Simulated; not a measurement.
Antifluorite Na₂O, treated with r²SCAN0 (plane waves, PAW).

Run with plane-wave cutoff 520 eV, 8×8×8 k mesh, Fermi–Dirac smearing 0.01 eV, scalar-relativistic PAW data made under PBE.

The cell has the measured lattice: a = b = c = 5.5500 Å, α = β = γ = 90.00°.

### Question
What does this level give for the band gap?

### Answer

- band gap: 4.41 eV (on the SCF k mesh) (direct)

Note: cell and atoms aren't relaxed at this level (pressure -2.7 GPa).

Static lattice: no zero-point or thermal effects.
